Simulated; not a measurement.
Consider the energy of one spin order of CsCrNi(CN)6 (F-43m) over another. The value is E(A) − E(B), in meV per atom.

A: CsCrNi(CN)6 (F-43m), 15 atoms in the cell; this is a structure built by hand that this text hasn't matched to a measured one; spin state with PBE: parallel moments, net moment 5.0 μB a cell, k-point mesh 6×6×6 on the run's own vectors.
```yaml
crystal:
  lattice:
    - [0.00000, 5.25501, 5.25501]
    - [5.25501, 0.00000, 5.25501]
    - [5.25501, 5.25501, 0.00000]
  atoms:
    - { symbol: Ni, position: [0.00000, 0.00000, 0.00000] }
    - { symbol: Cr, position: [0.50000, 0.50000, 0.50000] }
    - { symbol: Cs, position: [0.75000, 0.75000, 0.75000] }
    - { symbol: N, position: [0.19470, 0.80530, 0.19470] }
    - { symbol: C, position: [0.30594, 0.69406, 0.30594] }
    - { symbol: N, position: [0.80530, 0.19470, 0.80530] }
    - { symbol: C, position: [0.69406, 0.30594, 0.69406] }
    - { symbol: N, position: [0.80530, 0.19470, 0.19470] }
    - { symbol: C, position: [0.69406, 0.30594, 0.30594] }
    - { symbol: N, position: [0.19470, 0.80530, 0.80530] }
    - { symbol: C, position: [0.30594, 0.69406, 0.69406] }
    - { symbol: N, position: [0.80530, 0.80530, 0.19470] }
    - { symbol: C, position: [0.69406, 0.69406, 0.30594] }
    - { symbol: N, position: [0.19470, 0.19470, 0.80530] }
    - { symbol: C, position: [0.30594, 0.30594, 0.69406] }
```

B: CsCrNi(CN)6 (F-43m), 15 atoms in the cell; this is a structure built by hand that this text hasn't matched to a measured one; spin state with PBE: moments up on 1 and down on 1 atoms, net moment 1.0 μB a cell, k-point mesh 6×6×6 on the run's own vectors.
```yaml
crystal:
  lattice:
    - [0.00000, 5.26526, 5.26526]
    - [5.26526, 0.00000, 5.26526]
    - [5.26526, 5.26526, 0.00000]
  atoms:
    - { symbol: Ni, position: [0.00000, 0.00000, 0.00000] }
    - { symbol: Cr, position: [0.50000, 0.50000, 0.50000] }
    - { symbol: Cs, position: [0.75000, 0.75000, 0.75000] }
    - { symbol: N, position: [0.19503, 0.80497, 0.19503] }
    - { symbol: C, position: [0.30597, 0.69403, 0.30597] }
    - { symbol: N, position: [0.80497, 0.19503, 0.80497] }
    - { symbol: C, position: [0.69403, 0.30597, 0.69403] }
    - { symbol: N, position: [0.80497, 0.19503, 0.19503] }
    - { symbol: C, position: [0.69403, 0.30597, 0.30597] }
    - { symbol: N, position: [0.19503, 0.80497, 0.80497] }
    - { symbol: C, position: [0.30597, 0.69403, 0.69403] }
    - { symbol: N, position: [0.80497, 0.80497, 0.19503] }
    - { symbol: C, position: [0.69403, 0.69403, 0.30597] }
    - { symbol: N, position: [0.19503, 0.19503, 0.80497] }
    - { symbol: C, position: [0.30597, 0.30597, 0.69403] }
```
Directions of the spins with PBE, in the order of the atoms (0 for none): - + 0 0 0 0 0 0 0 0 0 0 0 0 0.

Plane-wave PAW calculations with the program, its default PAW set, cutoff 420 eV. The structures are at rest with PBE; other levels are single points on them. HSE06 runs on coarser k-point meshes, mended by the PBE difference between the two meshes. Neutral cells; Fermi-Dirac smearing of at most 0.05 eV in the solids, energies taken to zero width. The lattices are those relaxed with PBE, so at other levels the solids can be strained, which adds to the spread. A dispersion term (D3(BJ), or D4 for r2SCAN) was computed beside these levels and is taken off wherever the name lacks it. Static lattices, no vibrational contributions. Cells are local rest points, mostly with their start's symmetry. Spin-orbit coupling is left out. No Hubbard U is applied. Spin states are those reached from the starting moments, not proven ground states.

Q: Give the value at the level HSE06.

A: -4 meV/atom for A less B, so A, with parallel moments, lies lower.

Q: What do the other levels give, and how wide is the spread?

A: 
```
Level  value (meV/atom)  less HSE06
-----  ----------------  ----------
PBE                  -9          -5
```

The levels shown span 5 meV/atom, from PBE (-9) to HSE06 (-4).
